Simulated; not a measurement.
Take ZnCu₂SnS₄ (space group I-4, No. 82; a = 5.468 Å, c = 10.935 Å) as the base. Axes: x, y, z lie along a, b, c of the conventional cell.

Computed with PBE (PAW, spin-orbit coupling left out).

Strains are applied to the cell and any free atomic positions relax.

One change was made to it. Results:

```json
[
 {"quantity": "energy relative to the base (free energy F)", "base": "0 meV/atom", "after": "+1.3 meV/atom"},
 {"quantity": "pressure (mean of the normal stresses, compression positive)", "base": "0.0 GPa", "after": "0.4 GPa"}
]
```

### Question
Which change produced these results?
A. isotropic strain +0.53 %
B. uniaxial strain ε_xx = −2.81 %
C. strain tensor (xx, yy, zz, yz, xz, xy) = (−0.54, −0.06, +0.06, +1.01, −0.04, +0.04) %

### Answer
C, strain tensor (xx, yy, zz, yz, xz, xy) = (−0.54, −0.06, +0.06, +1.01, −0.04, +0.04) %. For comparison, the pressure in the other runs: uniaxial strain ε_xx = −2.81 % gives 2.0 GPa; isotropic strain +0.53 % gives -1.0 GPa.

No phonon test of stability was made. All final runs are without spin polarisation.
